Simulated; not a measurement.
GaAs (F-43m) under hydrostatic pressure (compression positive): electron conductivity mass by r2SCAN with spin-orbit coupling, rigid bands (plane waves, PAW). The unloaded cell, whose axes the loads refer to:

GaAs is taken in the cubic space group F-43m (No. 216), the zinc blende structure, Pearson symbol cF8. Cell: a = 5.659 Å, b = 5.659 Å, c = 5.659 Å, α = 90.00°, β = 90.00°, γ = 90.00°. Ga on 4a has 4 As at 2.450 Å (tetrahedral). As on 4d has 4 Ga at 2.450 Å (tetrahedral). (Neighbours: up to the widest gap in distance over summed covalent radii, below 1.35, at either atom; cation-cation and far metal-metal contacts left out.)
(The calculation used a cell of 2 atoms; values per cell refer to that cell.)

```csv
hydrostatic pressure (compression positive) (GPa),volume per atom (Å³),electron conductivity mass (mₑ)
-3.6,24.07,0.0350
-2.4,23.53,?
-1.2,23.06,0.0522
0,22.65,0.0592
1.2,22.27,0.0655
2.4,21.93,0.0717
4.8,21.33,0.140
7.2,20.80,0.319
```

Q: Fit a straight line to ln(electron conductivity mass) against the load over the rows given, and predict the row at -2.4 GPa.

A: The means are x̄ = 1.543 GPa and ȳ = -2.5145; Σ(x − x̄)(y − ȳ) = 15.51 and Σ(x − x̄)² = 79.82, so ln(mass) rises by 19.4 hundredths per GPa, and the rows given lie within 29 hundredths of the line in ln(mass). At -2.4 GPa the line gives 0.0376 mₑ; the calculation gives 0.0442 mₑ, 15 % from it, so the trend bends or changes character over this range.

Masses are for dilute carriers at 300 K, harmonic means over directions unless an axis is named. Stresses and pressures are the targets of the relaxation. The structure type is held at every load. Geometry: cell and atoms relaxed with PBEsol.
